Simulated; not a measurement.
# B$_{6}$As (space group R-3m, No. 166; a cell from a computed database, its experimental status unchecked)

```xyz
14
Lattice="3.0614 1.7675 3.9480 -3.0614 1.7675 3.9480 0.0000 -3.5350 3.9480" Properties=species:S:1:pos:R:3 pbc="T T T"
B      0.0000    -1.0923     1.4055
B      0.0000     1.0923    10.4384
B      0.9460     0.5461     1.4055
B     -0.9460    -0.5461    10.4384
B     -0.9460     0.5461     1.4055
B      0.9460    -0.5461    10.4384
B      1.6813    -0.9707     7.5651
B     -1.6813     0.9707     4.2789
B      0.0000     1.9414     7.5651
B      0.0000    -1.9414     4.2789
B     -1.6813    -0.9707     7.5651
B      1.6813     0.9707     4.2789
As     0.0000     0.0000     7.1158
As     0.0000     0.0000     4.7282
```

Calculations: PBEsol (PAW; 420 eV plane waves; without spin-orbit coupling). Γ-centred 6×6×6 mesh, Fermi–Dirac width 0.05 eV.

```json
{
  "volume_per_atom": "9.16 Å³",
  "density": "3.62 g/cm³",
  "band_gap": "2.62 eV, indirect, mesh point (0, 0, 0.1667) → L; the valence band at Γ lies only 0.004 eV below its maximum",
  "total_energy": "-818.604 eV/atom (σ→0; compares only within this code and set-up)"
}
```

No phonon test of stability was made.
